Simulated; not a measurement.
The parent structure is InBi (space group P4/nmm, No. 129; a = 4.9221 Å, c = 4.8601 Å; relaxed with 0.1 eV smearing). Axes: x, y, z lie along a, b, c of the conventional cell.

Level of theory: DFT with PBE-D3(BJ), PAW potentials and a 420 eV plane-wave cutoff, no spin-orbit coupling, earlier PAW set.

For the base:

| Quantity | Result |
|---|---|
| Shortest interatomic distance | 3.147 Å |

Perturbation: tensile biaxial strain of 0.83 % in the plane normal to [001], as in epitaxy on a mismatched substrate; the out-of-plane cell vector and the atoms relax.

### Question
What does the calculation give for the in-plane stress after the change?

### Answer
The mean in-plane stress (compression positive) comes out as -0.4 GPa.

### Question
Estimate the effect on the energy relative to the base.

### Answer
The energy goes up by 0.6 meV/atom.

### Question
What happens to the shortest interatomic distance?

### Answer
The shortest interatomic distance rises by 0.006 Å (3.147 Å → 3.153 Å).

### Question
What does the calculation give for the out-of-plane strain after the change?

### Answer
The out-of-plane strain amounts to -1.30 %.

Whether these cells are dynamically stable was not tested.
